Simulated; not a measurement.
Worked example: self-consistent single point of a (110) slab of SiS2 (cut from a parent of space group no. 122; 12 atoms in the cell) in the unnamed code

Method of the run: LDA (PW92), default PAW files made with PBE (plane waves; the unnamed code).

Input as run:

Unnamed-code input:
```yaml
# S2Si
crystal:
  lattice:
    - [5.88263500, 0.00000000, 0.00000000]
    - [-5.30627200, 5.85433100, 0.00000000]
    - [0.00000000, 0.00000000, 20.18661600]
  atoms:
    - { symbol: S, position: [0.25000000, 0.76649500, 0.35967400] }
    - { symbol: S, position: [0.75000000, 0.73350500, 0.45752600] }
    - { symbol: S, position: [0.25000000, 0.23350500, 0.34676400] }
    - { symbol: S, position: [0.75000000, 0.26649500, 0.44461700] }
    - { symbol: S, position: [0.25000000, 0.26649500, 0.55538300] }
    - { symbol: S, position: [0.75000000, 0.23350500, 0.65323600] }
    - { symbol: S, position: [0.25000000, 0.73350500, 0.54246900] }
    - { symbol: S, position: [0.75000000, 0.76649500, 0.64032100] }
    - { symbol: Si, position: [0.50000000, 0.12500000, 0.35321900] }
    - { symbol: Si, position: [0.00000000, 0.62500000, 0.45107100] }
    - { symbol: Si, position: [0.50000000, 0.62500000, 0.54892300] }
    - { symbol: Si, position: [1.00000000, 0.12500000, 0.64677500] }
basis:
  ecutwfc: 420.0
kpoints:
  mp_grid: { grid: [4, 3, 1] }
hamiltonian:
  xc: lda
  pseudopotentials: { kind: paw }
scf:
  occupations: { method: fermi_dirac, width: 0.05 }
output:
  forces: true
  eigenvalues: true
  stress: true
```

Output, abridged:

```
WARN the atoms were moved onto the symmetric positions of the space group found under crystal.symmetry.tolerance 1.0e-5 (fractional …
WARN dft: RAYON_NUM_THREADS=1 ignored (pool sized by the plan → 1); use --threads N
Pseudopotentials: kind: paw
Pseudopotential: S, paw, valence charge 6
Pseudopotential: Si, paw, valence charge 4
Crystal: 12 atoms, lattice volume = 695.205 Å³
Basis set: ecut = 420 eV, 13581 PW (Γ)
Bands: 44, of which v1, the nominal top of the filled ones, is band 32 counted from 1 (31 counted from 0)
Symmetry: 2 space group operations
Space group: Pc (ITA 7), of the structure as read, at distance tolerance 8.9e-5 Å
k-points: 7 of 12 (time reversal used)
PAW frozen core: S, regenerated for the run's functional, and the local potential with it
PAW frozen core: Si, regenerated for the run's functional, and the local potential with it
Initial density: superposition of atomic densities (neutral atoms: chi_scale 0, normalization atom), corrected by the library's trained network
Initial wavefunctions: pseudopotential atomic-orbital guess
Eigensolver: davidson
Functional: x = slater, c = lda
SCF iter   1: F=—  HF=-9392.660341 eV  |F-HF|=—  |Δ(HF+E_count)|=         —  Δρ=4.29e-3  dr2=1.45e-1  ethr=1.77e-3  ⟨swp⟩=8.1  Hψ=1706  notcnv=0  defer=5
all-band conjugate gradients solve this SCF's bands
preconditioner: auto → Resta (q_TF=auto, 1.833 Å⁻¹)
SCF iter   2: F=—  HF=-9392.639215 eV  |F-HF|=—  |Δ(HF+E_count)|=   2.11e-2  Δρ=2.11e-3  dr2=5.57e-2  ethr=2.27e-4  ⟨swp⟩=3.6  Hψ=640  notcnv=0  defer=27
SCF iter   3: F=—  HF=-9392.632089 eV  |F-HF|=—  |Δ(HF+E_count)|=   7.13e-3  Δρ=1.31e-3  dr2=1.50e-2  ethr=8.70e-5  ⟨swp⟩=2.3  Hψ=396  notcnv=0  defer=27
SCF iter   4: F=—  HF=-9392.630382 eV  |F-HF|=—  |Δ(HF+E_count)|=   1.71e-3  Δρ=5.73e-4  dr2=3.30e-3  ethr=2.34e-5  ⟨swp⟩=1.7  Hψ=288  notcnv=0  defer=27
SCF iter   5: F=—  HF=-9392.629847 eV  |F-HF|=—  |Δ(HF+E_count)|=   5.35e-4  Δρ=1.59e-4  dr2=2.17e-4  ethr=5.16e-6  ⟨swp⟩=2.6  Hψ=483  notcnv=0  defer=27
SCF iter   6: F=—  HF=-9392.629845 eV  |F-HF|=—  |Δ(HF+E_count)|=   2.48e-6  Δρ=3.79e-5  dr2=1.25e-5  ethr=3.39e-7  ⟨swp⟩=2.1  Hψ=501  notcnv=0  defer=27
SCF iter   7: F=—  HF=-9392.629808 eV  |F-HF|=—  |Δ(HF+E_count)|=   3.63e-5  Δρ=9.65e-6  dr2=8.60e-7  ethr=1.96e-8  ⟨swp⟩=2.4  Hψ=495  notcnv=0  defer=27
SCF iter   8: F=-9392.629809 eV  HF=-9392.629809 eV  |F-HF|=3.23e-8  |Δ(HF+E_count)|=   4.57e-7  Δρ=2.73e-6  dr2=6.37e-8  ethr=1.56e-10  ⟨swp⟩=13.0  Hψ=1857  notcnv=0
SCF 1 converged in 8 iterations: F = -9392.629809 eV  dr2 = 6.37e-8
SCF converged after 8 iterations
Free energy (F): -9392.629809 eV
Harris-Foulkes:  -9392.629809 eV  (|F-HF|=3.23e-8)
Internal energy: -9392.626869 eV  (E = F + TS)
E sigma→0 (E₀):  -9392.628339 eV
Entropy (-TS):   -0.002940 eV (-0.245 meV/atom)
Fermi energy:    -2.060146 eV
--- Per-component energies (eV) ---
  E_band       = -496.225318
  E_kinetic    = 1009.601594
  E_local      = -15031.782976  (includes V_loc(G=0)·N_el)
  E_nonlocal   = 339.974552
  E_hartree    = 7059.805227
  E_xc         = -980.226164
  E_vxc        = -878.794128  (∫ρ·V_xc dr)
  E_paw        = -6493.877457  (= ΣΔE_a)
  E_vpaw       = -54.851539  (= ΣTr[D̂ρ^β])
  E_aug_tail   = 0.000034  (compensation charges beyond the density's cutoff)
  E_ewald      = 4702.315418
  E_core_change = 1.562903  (= ΣΔE_core)
  E_smearing   = -0.002940  (= −TS)
  E_closure    = -0.000000  (closes the sum)
  Σ components = -9392.629809   (vs F -9392.629809, Δ=0.00e0)
--- Forces (eV/Å), atoms counted from 1 ---
  atom   1  S      0.40050353    -0.02635946    -0.36760691
  atom   2  S     -0.00615047    -0.03947022     0.18030938
  atom   3  S      2.23812580    -0.61656343    -0.44662747
  atom   4  S      0.77895500     0.10755937    -0.17282237
  atom   5  S      0.77895500     0.10755937     0.17282237
  atom   6  S      2.23812580    -0.61656343     0.44662747
  atom   7  S     -0.00615047    -0.03947022    -0.18030938
  atom   8  S      0.40050353    -0.02635946     0.36760691
  atom   9  Si    -3.27783709     0.39328086     1.40118333
  atom  10  Si    -0.13358694     0.18153496     0.26673705
  atom  11  Si    -0.13358694     0.18153496    -0.26673705
  atom  12  Si    -3.27783709     0.39328086    -1.40118333
  max |Σ_I F_I| component: 3.59e-5 eV/Å
--- Stress (GPa, compression-positive) ---
       -3.210021       0.564809       0.000000
        0.564809      -1.445581      -0.000000
        0.000000      -0.000000      -0.902514
  P = ⅓ Tr σ = -1.8527 GPa (-18.527 kbar)
  The stress holds the Pulay correction. Without it, at fixed plane waves, as pw.x and ABINIT print it: P = -1.8600 GPa
--- Band table (eV; the first three rows and the last of 7) ---
  k-point 0: bands = ["-16.7863", "-16.1247", "-15.2005", "-14.7588", "-14.7376", "-14.4113", "-13.4600", "-13.4418", "-10.9169", "-9.9489", "-8.7750", "-7.5023", "-7.2320", "-6.8755", "-6.7338", "-6.5460", "-6.0637", "-6.0022", "-5.2914", [...]
  k-point 1: bands = ["-16.5929", "-15.8437", "-15.5195", "-15.1497", "-14.7787", "-14.5167", "-13.4105", "-13.4093", "-10.5814", "-9.4182", "-8.8408", "-8.3114", "-7.3610", "-7.0593", "-6.2736", "-6.2079", "-5.7843", "-5.6680", "-5.2117", [...]
  k-point 2: bands = ["-16.5485", "-16.0250", "-15.3607", "-14.9584", "-14.7445", "-14.7351", "-13.4408", "-13.4399", "-10.4384", "-9.8104", "-8.8185", "-8.1986", "-7.2711", "-7.1363", "-6.3569", "-6.3236", "-5.4576", "-5.4192", "-5.2469", [...]
  k-point 6: bands = ["-16.3264", "-16.3192", "-15.1675", "-15.0749", "-14.7870", "-14.6539", "-13.4828", "-13.4774", "-10.2847", "-10.1852", "-8.4572", "-8.2281", "-7.2403", "-6.9178", "-6.4552", "-6.3603", "-5.6029", "-5.4977", "-5.2236", [...]
```

The run converged in 8 iterations.

The starting cell comes from a database of computed structures (which also holds hypothetical and non-ambient phases and stackings), without a prior relaxation at this level. The slab is cut from that crystal, and its faces are unrelaxed. Its lattice was rescaled by up to half a per cent. Spin polarisation is off, though cut faces can carry moments; a gap of a slab can lie between surface states. Forces in this geometry exceed 1 eV/Å. Another mesh or the band path of this cell gives a smaller gap, so this value is not converged in the mesh.
